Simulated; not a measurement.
# What biaxial strain −1.25 %, plane normal [111], relaxed out of plane does to KCl

Base system: KCl in the rock salt structure (space group Fm-3m, No. 225; a = 6.381 Å). Axes: x, y, z lie along the cube axes.

It is then changed as follows: biaxial strain −1.25 %, plane normal [111], relaxed out of plane (Cartesian); in-plane vectors clamped, the third vector and the atoms free.

Calculations: unnamed code, PBE, PAW, cutoff 420 eV, no spin-orbit coupling. Γ-centred 9×9×9 mesh, Fermi–Dirac width 0.05 eV.

```tsv
quantity	base	changed	shift
volume per atom	32.48 Å³	32.05 Å³	-0.43 Å³
shortest interatomic distance	6.030 bohr	6.003 bohr	-0.0262 bohr
energy relative to the base (free energy F)	0 meV/atom	+0.8 meV/atom	+0.8 meV/atom
band gap	5.05 eV	5.07 eV	+0.026 eV
gap character	direct at Γ	direct at Γ	–
electron mass	0.45 mₑ (at Γ)	0.45 mₑ (at Γ)	–
valence-band top at Γ (three highest levels, from the VBM)	0.00, 0.00, 0.00 eV	0.00, 0.00, -0.05 eV	–
valley order (the lowest conduction-band minima on the path, energy above the VBM, named in the base's zone)	Γ 5.05 eV	Γ 5.07 eV; X along [010] 6.53 eV	–
out-of-plane strain	–	+1.17 %	–
ratio −ε⊥/ε∥	–	0.94	–
mean in-plane stress (compression positive)	–	+0.3 GPa	–
```

Final structure (turned so that z lies along the plane normal):

```
KCl
1.0
    4.45595     0.00000     0.00000
    2.22798     3.85897     0.00000
    2.22798    -1.28632     3.72760
K Cl
1 1
Direct
  0.00000   0.00000   0.00000
  0.00000   0.50000   0.50000
```

Effective masses come from finite differences of ±0.01 Å⁻¹. Stability against distortions was not tested. k-point labels follow each cell's own Brillouin zone.
